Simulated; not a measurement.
A computed series for hypothetical CdI2 type HfO2: element substitutions

Take HfO2 in the CdI2 type structure (space group P-3m1, No. 164; a hypothetical phase, not in the database extracts checked; layered, stacked along the Cartesian z axis) as the base.

```yaml
crystal:
  lattice:
    - [3.22663, 0.00000, 0.00000]
    - [-1.61331, 2.79434, 0.00000]
    - [0.00000, 0.00000, 4.55621]
  atoms:
    - { symbol: Hf, position: [0.00000, 0.00000, 0.00000] }
    - { symbol: O, position: [0.33333, 0.66667, 0.21083] }
    - { symbol: O, position: [0.66667, 0.33333, 0.78917] }
```

Each row replaces one element on all its sites; cell and atoms are relaxed.

Calculations: r2SCAN+rVV10, scalar-relativistic without spin-orbit coupling.

| variant | band gap | volume per atom | space group |
|---|---|---|---|
| base | 4.92 eV | 13.69 Å³ | P-3m1 (No. 164) |
| Hf → Mn | 1.82 eV | 10.38 Å³ | P-3m1 (No. 164) |
| O → C | zero | 9.59 Å³ | P6/mmm (No. 191) |
| O → F | zero | 13.00 Å³ | P-3m1 (No. 164) |

Spin-orbit coupling, missing from the scalar runs, can matter with Hf. Stability against distortions was not tested. As relaxed here, HfC2 and HfF2 are hypothetical phases, not in the database extracts checked. For MnO2 in this form, whether it has been made was not checked. No Hubbard U is applied and the magnetic state is the run's own (MnO2 ferromagnetic); small cells can't hold the antiferromagnetic order that many such compounds have, so gaps and moments can be off. Where the two band edges lie in opposite spin channels, the gap is a spin-flip gap. Spin-polarised in the final run: MnO2; the other runs are not. HfC2 left the parent's structure type on relaxing: its carbon atoms moved into flat honeycomb layers between the Hf layers (AlB2 type). HfF2 changed shape markedly but kept the space group and six F neighbours around each Hf.
